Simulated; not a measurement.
BeTe under load (space group I-4m2), PBEsol with spin-orbit coupling, rigid bands. Condition of this run: uniaxial stress zz = -2 GPa (compression positive) (the target of the relaxation). Band gap 1.44 eV, N_c = 1.69e19 cm⁻³ and N_v = 4.48e18 cm⁻³ at 300 K, conductivity masses along y (a = (0.00, 2.78, 2.87) Å; b = (2.78, 0.00, 2.87) Å; c = (2.78, 2.78, 0.00) Å) of 0.456 mₑ (electrons) and 0.340 mₑ (holes). Take k_BT = 0.02585 eV.

Task: What thermal injection velocity √(2k_BT/πm) limits a ballistic channel along the direction named?

Result: 7.97e6 cm/s for electrons and 9.23e6 cm/s for holes, a ratio of √(m_h/m_e) = 0.863, for dilute carriers.

Task: A film of it is 5 nm thick, with its normal along the direction named. Estimate the confinement energies in an infinite well.

Result: ħ²π²/(2m t²) = 0.376 eV·nm²/(m/mₑ × t²) gives 33.0 meV for electrons and 44.2 meV for holes, so the gap would widen to about 1.52 eV. Finite barriers and nonparabolic bands lower this, and with several valleys or bands the heaviest mass along the normal sets the lowest level, not this average.

Task: Find the intrinsic carrier density and the intrinsic Fermi level.

Result: n_i = √(N_c N_v) exp(−E_g/2k_BT) = 8.70e18 × exp(−27.85) = 7.0e6 cm⁻³. The level lies (k_BT/2) ln(N_v/N_c) = -17 meV from mid-gap (positive towards the conduction band). Each 0.1 eV added to the gap lowers n_i by a factor of 6.9.

Rigid bands with the computed gap; masses take one relaxation time for all states.
